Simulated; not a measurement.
Levels about the gap of amorphous Hf12La4O30 (46 atoms in a cell of 628 Å³, 8.40 g/cm³; zone centre alone, so wide bands show as single levels with stretches between that a denser mesh fills), at the geometry that PBE relaxed, where it gives 0.0 GPa on a denser mesh. The participation number counts the atoms over which a state spreads; weights are charges in smoothed Voronoi cells. The levels come from a single point, so bond lengths are those of that geometry. Method of the levels: r2SCAN, scalar-relativistic without spin-orbit coupling. Sampling: the zone centre alone; Fermi-Dirac width 0.02 eV; no spin polarisation.

It comes from a melt-quench run on a machine-learned potential (CHGNet), relaxed afterwards by DFT. O atoms were pushed apart under 1.9 Å during the dynamics, to hinder bonds among them. The hot cell started wider than the set density and was brought back towards it in steps. It is the lowest in DFT energy of 2 quenches. It is a model cell: composition and starting density were chosen by hand, and all elements were melted together. No dispersion term was used. Its density started from a set value of 8.54 and ended at 8.40 g/cm³. The quench (nominally 280 K/ps over its main leg) was far faster than any real one, so the model tends to hold more defects than a real film. One small periodic cell is one sample of the glass; other quenches scatter about these values. The volume was free in the relaxation, at fixed shape. Stress components on the final sampling reach 1.5 GPa.

```
E - E(highest filled), eV  filling  participation number        largest on  weight O  weight La  weight Hf
-------------------------  -------  --------------------  ----------------  --------  ---------  ---------
-0.39                       filled                  17.7   O, 4 neighbours      0.93       0.01       0.06
-0.36                       filled                  15.4   O, 3 neighbours      0.94       0.02       0.04
-0.24                       filled                  18.1   O, 3 neighbours      0.94       0.03       0.03
-0.22                       filled                  15.0   O, 3 neighbours      0.94       0.02       0.04
-0.14                       filled                  18.2   O, 4 neighbours      0.94       0.02       0.04
-0.05                       filled                  11.9   O, 3 neighbours      0.95       0.02       0.04
0.00                        filled                  12.1   O, 3 neighbours      0.94       0.03       0.03
4.56                         empty                  13.7  La, 7 neighbours      0.43       0.32       0.25
4.65                         empty                  22.7  Hf, 7 neighbours      0.36       0.21       0.42
4.77                         empty                  19.9  Hf, 7 neighbours      0.40       0.15       0.45
4.86                         empty                  20.9  La, 7 neighbours      0.35       0.26       0.39
4.97                         empty                  18.3  La, 7 neighbours      0.36       0.24       0.40
5.01                         empty                  17.2  La, 7 neighbours      0.32       0.27       0.41
5.11                         empty                  12.2  La, 8 neighbours      0.27       0.47       0.25
```

Most localised among these is the filled level at -0.05 eV, on a O atom, which has 3 neighbours (Hf 2.03 Å, Hf 2.25 Å, La 2.47 Å).
